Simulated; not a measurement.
Consider the following.

```xyz
2
Lattice="0.0000 2.4380 2.4380 2.4380 0.0000 2.4380 2.4380 2.4380 0.0000" Properties=species:S:1:pos:R:3 pbc="T T T"
S      1.2190     1.2190     1.2190
Be     0.0000     0.0000     0.0000
```

No spin polarisation.

Level of theory: PBE/PAW, no SOC. Γ-centred 12×12×12 mesh, Fermi–Dirac width 0.05 eV.

Question: Predict the gap character and hole mass.

Answer: The gap character comes out as indirect, Γ → X and the hole mass (degenerate bands, along [100]) is 0.34, 0.57, 0.57 mₑ.

Masses are band curvatures over ±0.01 Å⁻¹ around the edge. A substituted structure can be a hypothetical phase: it was relaxed in the symmetry of its start and not tested for stability.
